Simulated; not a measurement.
Effect of biaxial strain −1.67 %, plane normal [111], relaxed out of plane on Ca

Consider Ca in the fcc (Cu type) structure (space group Fm-3m, No. 225; a = 5.527 Å; relaxed with 0.1 eV smearing). Axes: x, y, z lie along the cube axes.

The change: compressive biaxial strain of 1.67 % in the plane normal to [111], as in epitaxy on a mismatched substrate; the out-of-plane cell vector and the atoms relax.

Computed with PBE, scalar-relativistic without spin-orbit coupling. k-mesh 21×21×21 (Γ-centred); smearing 0.1 eV (Fermi–Dirac).

- Volume per atom: 41.04 Å³ (base 42.20 Å³)
- Space group: R-3m (No. 166) (base Fm-3m (No. 225))
- Shortest interatomic distance: 3.843 Å (base 3.908 Å)
- Energy relative to the base (free energy F): +3.3 meV/atom
- Pressure (mean of the normal stresses, compression positive): 0.5 GPa (base 0.0 GPa)
- Band gap: zero (base zero)
- Out-of-plane strain: +0.59 %
- Ratio −ε⊥/ε∥: 0.35
- Mean in-plane stress (compression positive): +0.8 GPa

Stability against distortions was not tested.
